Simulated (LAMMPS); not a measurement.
Size effects in liquid Al (melted from an fcc start) at 1030 K and zero pressure.

All values are model results, not measurements: classical MD, pair style eam/alloy, file NiAlH_jea.eam.alloy; code LAMMPS.

| atoms | volume | first peak of g(r) | D(Al) | rough cost (core-seconds per simulated ps) |
|---|---|---|---|---|
| 108 | 19.736 ± 0.002 Å³/atom | 2.72 Å, height 2.5 | (1.20 ± 0.08) × 10^-4 cm²/s | 0.07 |
| 256 | 19.7421 ± 0.0007 Å³/atom | 2.73 Å, height 2.4 | (1.30 ± 0.05) × 10^-4 cm²/s | 0.16 |
| 4000 | 19.744 ± 0.001 Å³/atom | 2.72 Å, height 2.3 | (1.53 ± 0.02) × 10^-4 cm²/s | 4 |
| 16384 | 19.7414 ± 0.0006 Å³/atom | 2.71 Å, height 2.3 | (1.493 ± 0.010) × 10^-4 cm²/s | 7 |

Periodic images slow diffusion in small cells, by a term that falls as 1/L. The higher first peaks of g(r) in the two smallest cells are no proven size effect: with few atoms the histogram is noisy, and its maximum tends to come out too high. Costs are too rough to show how the work scales with the number of atoms.

Caution: the potential EAM-type NiAlH_jea.eam.alloy is made for Ni, Ni3Al and hydrogen in them.

Caution: a run this short can hold a crystal over, or a liquid under, the potential's own melting point, which these runs don't give.

Errors of D are the spread over four groups of atoms in one short run; a floor of about 5 %, a picked value, is safer.

Errors shown are sampling errors alone.
